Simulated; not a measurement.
**Effect of biaxial strain +1.25 %, plane normal [111], relaxed out of plane on BAs**

The reference is BAs in the zinc blende structure (space group F-43m, No. 216; a = 4.8093 Å). Axes: x, y, z lie along the cube axes.

It is then changed as follows: tensile biaxial strain of 1.25 % in the plane normal to [111], as in epitaxy on a mismatched substrate; the out-of-plane cell vector and the atoms relax.

Level of theory: PBE (plane waves to 420 eV, PAW, scalar-relativistic without spin-orbit coupling). k-mesh 12×12×12 (Γ-centred); smearing 0.05 eV (Fermi–Dirac).

The volume per atom increases by 0.313 Å³, from 13.90 Å³ to 14.22 Å³ and the space group changes from F-43m (No. 216) to R3m (No. 160). The shortest interatomic distance hardly moves (2.082 Å against 2.084 Å) and the energy increases by 4.6 meV/atom. The band gap decreases by 0.05 eV to 1.16 eV and the gap character amounts to indirect, Γ → F–Γ (18 % along). The smallest direct gap falls by 0.17 eV, from 3.26 eV to 3.09 eV and the hole mass is 0.11 mₑ out of plane, 0.52 mₑ in plane (at Γ). The valence-band top at Γ (three highest levels, from the VBM) changes from 0.00, 0.00, 0.00 eV to 0.00, -0.10, -0.10 eV and the valley order (the lowest conduction-band minima on the path, energy above the VBM, named in the base's zone) changes from a point along ⟨100⟩, about 1.1 Å⁻¹ from Γ 1.21 eV; L along ⟨111⟩ 2.57 eV to a point along [001], about 1.1 Å⁻¹ from Γ 1.16 eV; L along [111] 2.19 eV; L along [1-1-1] 2.44 eV. The out-of-plane strain comes out as -0.26 % and the ratio −ε⊥/ε∥ is 0.21. The mean in-plane stress (compression positive) is -4.2 GPa.

Masses are band curvatures over ±0.01 Å⁻¹ around the edge. No phonon test of stability was made. k-point labels follow each cell's own Brillouin zone.

The program is a code for electronic structure.
